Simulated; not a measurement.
Take K in the bcc (W type) structure (space group Im-3m, No. 229; relaxed with 0.1 eV smearing) as the base.

```xyz
1
Lattice="-2.6073 2.6073 2.6073 2.6073 -2.6073 2.6073 2.6073 2.6073 -2.6073" Properties=species:S:1:pos:R:3 pbc="T T T"
K      0.0000     0.0000     0.0000
```

Cartesian axes are those of the cell as printed.

Method: PBEsol, scalar-relativistic without spin-orbit coupling.

Now apply this change: uniaxial strain ε_zz = −1.50 %, all other strain components held at zero, atoms relaxed at fixed cell.

Task: Estimate the effect on the energy relative to the base and stress.

Result: The energy stays essentially unchanged; the stress (xx, yy, zz, yz, xz, xy; compression positive) is (0.06, 0.06, 0.08, 0.00, 0.00, 0.00) GPa. The base itself has a residual pressure of 0.01 GPa.

No phonon test of stability was made.
